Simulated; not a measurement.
Consider the following.

```xyz
5
Lattice="4.0878 0.0000 0.0000 0.0000 5.7810 0.0000 0.0000 2.8905 2.7093" Properties=species:S:1:pos:R:3 pbc="T T T"
Pb     0.0000     0.0000     0.0000
Ti     2.0439     2.8905     0.0000
O      2.0439     4.3358     1.3546
O      0.0000     2.8905     0.0000
O      2.0439     1.4453     1.3546
```

No spin polarisation.

Level of theory: Kohn–Sham DFT with the r2SCAN functional, run with PAW and 500 eV plane waves, no spin-orbit coupling, earlier PAW set. Settings: 8×8×8 k-points, 0.05 eV Fermi–Dirac smearing.

Question: Predict the band gap and gap character.

Answer: The band gap is 1.77 eV. The gap character comes out as indirect, S → Z.

Spin-orbit coupling, missing from the scalar runs, can matter with Pb. The cells carry an imposed strain or load. No phonon test of stability was made. All final runs are without spin polarisation. The cell was made from PbTiO3 in the cubic perovskite structure (space group Pm-3m, No. 221) by this change: biaxial strain +3.87 %, plane normal [110], relaxed out of plane. Many cubic perovskites are stable only at high temperature; tilts and polar distortions were not tested. This is not the structure that PbTiO3 has at room temperature and ambient pressure.
